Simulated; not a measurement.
# GaP, point defects

Start from a 16-atom supercell of GaP in the zinc blende structure (space group F-43m, No. 216; a = 5.5060 Å) at its relaxed geometry.

One neutral defect a cell, atoms relaxed at fixed cell.

Computed with DFT with PBE, PAW potentials and a 420 eV plane-wave cutoff, no spin-orbit coupling.

| change | largest displacement of a host atom from its site in the perfect cell | pressure |
|---|---|---|
| perfect supercell | – | 0.0 GPa |
| H interstitial (started 2.38 Å from the nearest host atom), symmetric start | 0.02 Å | 0.4 GPa |
| P on a Ga site (antisite) | 0.01 Å | 0.2 GPa |
| Ge on a Ga site, symmetric start | 0.03 Å | 0.9 GPa |
| P interstitial (started 2.25 Å from the nearest host atom), symmetric start | 0.98 Å | 3.8 GPa |

Other magnetic orders, which the real material may have, were not ruled out. In so small a cell the defect repeats every few ångströms: this is an ordered compound, not a dilute defect. A case with no gap was solved on a k-mesh chosen for an insulator, which is coarse for it. Defects with a symmetric start kept the site's symmetry and may sit on a saddle; the others started slightly shaken. Starting moments died away, wholly or in part, for P on a Ga site (antisite), Ge on a Ga site and P interstitial (started 2.25 Å from the nearest host atom); another magnetic solution may exist.
